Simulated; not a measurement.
## InAs: response to strain

The reference is InAs in the zinc blende structure (space group F-43m, No. 216; a = 6.087 Å).

Strains are applied to the cell and any free atomic positions relax.

Method: PBEsol, PAW, 420 eV (no spin-orbit coupling).

Candidates:
(a) isotropic strain −0.50 %
(b) isotropic strain +2.50 %
(c) isotropic strain +3.00 %

Notes on the quantities. energy relative to the base: free energy F.

Question: Order them by energy relative to the base, lowest first.

Answer: (a) isotropic strain −0.50 % (+1.1 meV/atom), (b) isotropic strain +2.50 % (+25 meV/atom), (c) isotropic strain +3.00 % (+36 meV/atom)

A case with no gap was solved on a k-mesh chosen for an insulator, which is coarse for it. Stability against distortions was not tested. All final runs are without spin polarisation.
